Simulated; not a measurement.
Take ZnCu$_{2}$SnSe$_{4}$ (space group I-4, No. 82; a = 5.7636 Å, c = 11.5260 Å) as the base.

All numbers come from PBE, PAW, 420 eV (no spin-orbit coupling).

One change was made to it. Results:

```tsv
quantity	base	after
lattice parameter a	5.764 Å	5.493 Å
c/a ratio	2.000	1.984
```

Problem. Which change produced these results?
(A) Se → Br
(B) Sn → Be
(C) Sn → Pt

Solution. B, Sn → Be. For comparison, the lattice parameter a in the other runs: Se → Br gives 6.821 Å; Sn → Pt gives 5.603 Å.

Stability against distortions was not tested. As relaxed here, BeZnCu2Se4, ZnCu2SnBr4 and ZnCu2PtSe4 are hypothetical phases, not in the database extracts checked. No Hubbard U is applied. The final runs are not spin-polarised. ZnCu2SnBr4 changed shape or symmetry markedly on relaxing and may have left the parent's structure type. ZnCu2PtSe4 has a high density of states at the Fermi level and may be magnetic at this level.
